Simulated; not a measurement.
```yaml
crystal:
  lattice:
    - [-0.35316, -5.20794, -4.60466]
    - [0.35316, 5.20794, -4.60466]
    - [5.56274, 0.40045, 4.60466]
  atoms:
    - { symbol: Ti, position: [0.51609, 0.37931, 0.14540] }
    - { symbol: Ti, position: [0.17891, 0.55775, 0.98667] }
    - { symbol: Ti, position: [0.64539, 0.02325, 0.91864] }
    - { symbol: Ru, position: [0.27563, 0.15631, 0.68194] }
    - { symbol: Ru, position: [0.41425, 0.78186, 0.44611] }
    - { symbol: Ti, position: [0.90865, 0.28052, 0.43917] }
    - { symbol: Ti, position: [0.04490, 0.91646, 0.21136] }
    - { symbol: Ti, position: [0.78270, 0.65685, 0.68956] }
    - { symbol: Ti, position: [0.57292, 0.19881, 0.56112] }
    - { symbol: Ti, position: [0.23562, 0.36487, 0.31455] }
    - { symbol: Ti, position: [0.69968, 0.82894, 0.31455] }
    - { symbol: Ti, position: [0.33656, 0.96607, 0.05817] }
    - { symbol: Ti, position: [0.44756, 0.57002, 0.80673] }
    - { symbol: Ti, position: [0.98671, 0.10917, 0.80673] }
    - { symbol: Ti, position: [0.11231, 0.73820, 0.56112] }
    - { symbol: Ti, position: [0.84210, 0.47161, 0.05817] }
```

Calculation: PBE (plane waves to 420 eV, PAW). Spin–orbit coupling is left out; the runs are not spin-polarised. Its k-point mesh 6×6×6, Fermi–Dirac width 0.05 eV.

Question: Give the composition and order of this alloy cell, and its volume and bond lengths.

Answer: A 16-atom cell of (Ru,Ti) started in the hexagonal close-packed structure, site fractions Ru 0.125, Ti 0.875, short-range order -0.05 among the nearest mixed sites of the first mixed sublattice (0 is random, a negative value favours unlike neighbours), space group Cm at the end, its cell sheared by up to 5° against the end member's.
volume per atom: 16.59 Å³
Ti–Ti bonds (within 1.22 times the sum of covalent radii): 2.992 Å on average, from 2.683 to 3.551 (85)
Ru–Ti bonds (within 1.22 times the sum of covalent radii): 2.908 Å on average, from 2.555 to 3.351 (26)
Ru–Ru bonds (within 1.22 times the sum of covalent radii): 3.144 Å on average, from 3.144 to 3.144 (1)
check of the structure type: not passed: over a tenth of the atoms count other neighbours than the ideal type within 1.2 times their shortest bond (scaled by covalent radii), so no mixing enthalpy is given
